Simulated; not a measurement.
**Response to strain in CdTe**

The parent structure is CdTe in the zinc blende structure (space group F-43m, No. 216).

```xyz
2
Lattice="0.0000 3.3090 3.3090 3.3090 0.0000 3.3090 3.3090 3.3090 0.0000" Properties=species:S:1:pos:R:3 pbc="T T T"
Cd     0.0000     0.0000     0.0000
Te     1.6545     1.6545     1.6545
```

Cartesian axes are those of the cell as printed.

Strains are applied to the cell and any free atomic positions relax; under biaxial strain the out-of-plane vector relaxes too.

The values are results of an electronic-structure code, PBE, PAW, cutoff 420 eV, spin-orbit coupling left out, not measurements.

Candidates:
(a) biaxial strain −2.08 %, plane normal [111], relaxed out of plane
(b) biaxial strain +2.50 %, plane normal [111], relaxed out of plane
(c) biaxial strain −0.42 %, plane normal [111], relaxed out of plane

Q: Order them by out-of-plane strain, highest first.

A: (a) biaxial strain −2.08 %, plane normal [111], relaxed out of plane (+1.63 %), (c) biaxial strain −0.42 %, plane normal [111], relaxed out of plane (+0.32 %), (b) biaxial strain +2.50 %, plane normal [111], relaxed out of plane (-1.83 %)

No phonon test of stability was made.
